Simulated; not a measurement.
**A computed series for Mg2Ge: pressure series**

The reference is Mg₂Ge in the anti-fluorite structure (space group Fm-3m, No. 225; a = 6.421 Å).

Cell and atoms are relaxed at each pressure.

Method: Kohn–Sham DFT with the PBE functional, run with PAW and 420 eV plane waves, no spin-orbit coupling.

```
variant           band gap  lattice parameter a  smallest direct gap
----------------  --------  -------------------  -------------------
base               0.17 eV              6.421 Å              0.95 eV
pressure −2 GPa    0.20 eV              6.517 Å              0.71 eV
pressure −1 GPa    0.18 eV              6.467 Å              0.83 eV
pressure 0.3 GPa   0.16 eV              6.409 Å              0.98 eV
pressure 0.7 GPa   0.15 eV              6.392 Å              1.02 eV
pressure 1.5 GPa   0.14 eV              6.361 Å              1.11 eV
pressure 3 GPa     0.12 eV              6.307 Å              1.25 eV
pressure 5 GPa     0.09 eV              6.243 Å              1.43 eV
```

Load acts through the strain it causes; cell and atoms are relaxed under it. No phonon test of stability was made. No other phases were tried under pressure. A zero or small gap of Mg2Ge can be the functional's error rather than a property of the material.
